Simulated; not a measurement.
Consider a periodic stack without vacuum, hexagonal WC (1 0 0) on cubic KTaO3 (0 0 1) (film strained to the substrate, started from cuts of the bulks and a machine-learned relaxation; slabs K4O10Ta3 and W8C8, which can lie off the formulas): substrate slab K4O10Ta3, film W8C8, surface cells [[0, 1], [-1, 0]] and [[-1, 1], [-1, -1]], film strained by -2.6 and 0.0 %, outermost planes KO/KO and C/W as cut, which need not be the usual terminations and can put a slab off its formula. Its start:

```yaml
crystal:
  lattice:
    - [4.02459, 0.00000, -0.02484]
    - [0.00000, 4.02459, 0.00082]
    - [-0.15392, 0.00436, 27.52194]
  atoms:
    - { symbol: K, position: [0.98374, 0.99923, 0.05892] }
    - { symbol: O, position: [0.48583, 0.49989, 0.07059] }
    - { symbol: K, position: [0.99599, 0.99989, 0.21384] }
    - { symbol: Ta, position: [0.49000, 0.49955, 0.13687] }
    - { symbol: O, position: [0.99111, 0.49977, 0.14459] }
    - { symbol: O, position: [0.49090, 0.99976, 0.14461] }
    - { symbol: O, position: [0.49738, 0.49973, 0.22293] }
    - { symbol: K, position: [0.00944, 0.99942, 0.36628] }
    - { symbol: Ta, position: [0.50197, 0.50010, 0.28988] }
    - { symbol: O, position: [0.00305, 0.50011, 0.29819] }
    - { symbol: O, position: [0.50252, 0.99977, 0.29820] }
    - { symbol: O, position: [0.51170, 0.49811, 0.37565] }
    - { symbol: K, position: [0.03538, 0.00135, 0.52171] }
    - { symbol: Ta, position: [0.51912, 0.49795, 0.44241] }
    - { symbol: O, position: [0.01977, 0.49868, 0.45087] }
    - { symbol: O, position: [0.51945, 0.99748, 0.45092] }
    - { symbol: O, position: [0.52843, 0.48577, 0.52731] }
    - { symbol: W, position: [0.62886, 0.23150, 0.64310] }
    - { symbol: W, position: [0.12683, 0.73142, 0.64896] }
    - { symbol: C, position: [0.55772, 0.50619, 0.57433] }
    - { symbol: C, position: [0.57123, 0.81155, 0.59850] }
    - { symbol: W, position: [0.88709, 0.47768, 0.74134] }
    - { symbol: W, position: [0.38434, 0.97949, 0.74100] }
    - { symbol: C, position: [0.63444, 0.73023, 0.68364] }
    - { symbol: C, position: [0.13244, 0.23155, 0.67480] }
    - { symbol: W, position: [0.14338, 0.72772, 0.83559] }
    - { symbol: W, position: [0.64314, 0.22760, 0.83554] }
    - { symbol: C, position: [0.88804, 0.97878, 0.77321] }
    - { symbol: C, position: [0.38771, 0.47749, 0.77304] }
    - { symbol: W, position: [0.40147, 0.97785, 0.92496] }
    - { symbol: W, position: [0.89932, 0.47623, 0.92503] }
    - { symbol: C, position: [0.14571, 0.22767, 0.86646] }
    - { symbol: C, position: [0.64603, 0.72734, 0.86640] }
```

The start was prepared with a machine-learned potential, and the result is one local minimum, with the in-plane cell held and forces under 0.04 eV/Å; the film can end far from its bulk form.

Method: PBE (plane waves to 420 eV, PAW). Spin–orbit coupling is left out; the runs are not spin-polarised. Its k-point mesh 8×8×1, Fermi–Dirac width 0.05 eV.

**Question.** Predict the relaxed interface.

**Answer.** 
| Quantity | Value |
|---|---|
| interface area | 16.2 Å² |
| period | 28.15 Å |
| heights between the nearest atoms of the two slabs at the two interfaces | 1.23 and 4.10 Å |
| C–K contacts across the interfaces within 1.22 times the sum of covalent radii | 6, mean 3.14 Å |
| K–W contacts across the interfaces within 1.22 times the sum of covalent radii | 3, mean 3.98 Å |
| C–O contacts across the interfaces within 1.22 times the sum of covalent radii | 1, mean 1.29 Å |
